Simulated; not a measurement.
The reference is NaF in the rock salt structure (space group Fm-3m, No. 225; a = 4.702 Å).

(Cell as relaxed with PBE.)

Levels (PAW): PBE (420 eV, scalar-relativistic without spin-orbit coupling); r2SCAN (500 eV, spin-orbit coupling left out).

Each level relaxes its own structure.

```csv
base,PBE,r2SCAN
volume per atom,12.99 Å³,12.12 Å³
lattice parameter a,4.702 Å,4.595 Å
band gap,6.09 eV,7.28 eV
```

The change: a negative pressure, −2 GPa.

| quantity | PBE | r2SCAN |
|---|---|---|
| band gap | 5.84 eV | (withheld) |
| shift of the gap caused by the change | -0.25 eV | (withheld) |

Q: What does r2SCAN give?

A: 
- band gap, r2SCAN: 7.05 eV
- shift of the gap caused by the change, r2SCAN: -0.23 eV

PBE's band gap lies 1.21 eV below r2SCAN's. Neither level is exact; r2SCAN is the comparison here, not a measurement.

Load acts through the strain it causes; cell and atoms are relaxed under it. Stability against distortions was not tested.
